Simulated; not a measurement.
This concerns the formation energy of BC3 (Cmcm) from the elements. Reaction: B (R-3m) + 3 C (graphite) → BC3 (Cmcm). A negative value means that the right-hand side lies lower. The value is per atom of the solid.

BC3 (Cmcm), 16 atoms in the cell; this is a structure built by hand that this text hasn't matched to a measured one, k-point mesh 8×8×6 on the run's own vectors.
```xyz
16
Lattice="2.5797 -4.4686 0.0000 2.5797 4.4686 0.0000 0.0000 0.0000 6.5780" Properties=species:S:1:pos:R:3 pbc="T T T"
B      2.5797     0.6663     1.6445
C      2.5797     2.2263     1.6445
B      2.5797     2.3137     4.9335
C      3.9309     1.5320     4.9335
C      3.9309    -1.5320     1.6445
C      3.9311    -0.1137     1.6445
C      3.9311     0.1137     4.9335
C      2.5797     3.8720     4.9335
C      2.5797    -3.8720     1.6445
B      2.5797    -2.3137     1.6445
C      2.5797    -2.2263     4.9335
C      1.2285     1.5320     4.9335
C      1.2285    -1.5320     1.6445
C      1.2283    -0.1137     1.6445
C      1.2283     0.1137     4.9335
B      2.5797    -0.6663     4.9335
```

B (R-3m), 12 atoms in the cell, k-point mesh 8×8×8 on the run's own vectors. Conventional cell: a = b = 4.8609 Å, c = 12.4623 Å, α = β = 90.00°, γ = 120.00°.

C (graphite, P6₃/mmc), 4 atoms in the cell, k-point mesh 18×18×6 on the run's own vectors. Conventional cell: a = b = 2.4650 Å, c = 6.7419 Å, α = β = 90.00°, γ = 120.00°.

All numbers come from an electronic-structure code, plane waves with PAW, the program's default PAW set, cutoff 500 eV for the r2SCAN energies and 420 eV for the relaxations. The structures are at rest with PBE+D3(BJ); other levels are single points on them. Neutral cells; Fermi-Dirac smearing of at most 0.05 eV in the solids, energies taken to zero width. The lattices are those relaxed with PBE+D3(BJ), so at other levels the solids can be strained. A dispersion term (D3(BJ), or D4 for r2SCAN) was computed beside these levels and is taken off wherever the name lacks it. Static lattices, no vibrational contributions. The structures are the rest points that the relaxations reached, not proven lowest.

Task: What is the computed value (r2SCAN)?

Result: 0.18 eV/atom, for B (R-3m) + 3 C (graphite) → BC3 (Cmcm).
